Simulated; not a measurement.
## Response to strain in YN

Take YN in the rock salt structure (space group Fm-3m, No. 225) as the base.

```
YN
1.0
    0.00000     2.40990     2.40990
    2.40990     0.00000     2.40990
    2.40990     2.40990     0.00000
Y N
1 1
Direct
  0.00000   0.00000   0.00000
  0.50000   0.50000   0.50000
```

Cartesian axes are those of the cell as printed.

Strains are applied to the cell and any free atomic positions relax.

Level of theory: LDA, PAW, 420 eV (scalar-relativistic without spin-orbit coupling).

Notes on the quantities. energy relative to the base: free energy F.

```
change                       energy relative to the base  volume per atom
---------------------------  ---------------------------  ---------------
base                                          0 meV/atom         14.00 Å³
tensor shear ε_xy = +0.29 %                +0.2 meV/atom         14.00 Å³
tensor shear ε_xy = +0.57 %                +0.7 meV/atom         14.00 Å³
tensor shear ε_xy = +0.86 %                +1.7 meV/atom         13.99 Å³
tensor shear ε_xy = +2.00 %                +9.0 meV/atom         13.99 Å³
tensor shear ε_xy = +1.43 %                +4.6 meV/atom         13.99 Å³
tensor shear ε_xy = +1.71 %                +6.6 meV/atom         13.99 Å³
tensor shear ε_xy = +1.14 %                +2.9 meV/atom         13.99 Å³
```

The mesh was chosen for an insulator and is coarse for the gapless case. Whether these cells are dynamically stable was not tested. The final runs are not spin-polarised.
